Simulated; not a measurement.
## A computed series for SnSe2: pressure series

Consider SnSe$_{2}$ in the CdI2 type structure (space group P-3m1, No. 164; a = 3.840 Å, c = 6.006 Å; layered, stacked along the Cartesian z axis).

Cell and atoms are relaxed at each pressure.

Calculations: PBE-D3(BJ), scalar-relativistic without spin-orbit coupling.

### Question
Only one of these keeps a band gap. Which?
(A) pressure 7 GPa
(B) pressure −1 GPa
(C) pressure 15 GPa
(D) pressure 3 GPa
(E) pressure 100 GPa

### Answer
B, pressure −1 GPa. Computed: pressure −1 GPa: 0.60 eV; pressure 15 GPa: zero; pressure 7 GPa: zero; pressure 3 GPa: zero; pressure 100 GPa: zero

A case with no gap was solved on a k-mesh chosen for an insulator, which is coarse for it. From pressure 100 GPa on, the axis ratios lie over 15 % from the base's, so the cell there is far from its starting form. Load acts through the strain it causes; cell and atoms are relaxed under it. Whether these cells are dynamically stable was not tested. Competing high-pressure phases were not computed. All final runs are without spin polarisation. The zero or small gap of SnSe2 under pressure 7 GPa and SnSe2 under pressure 3 GPa can change with the level of theory.
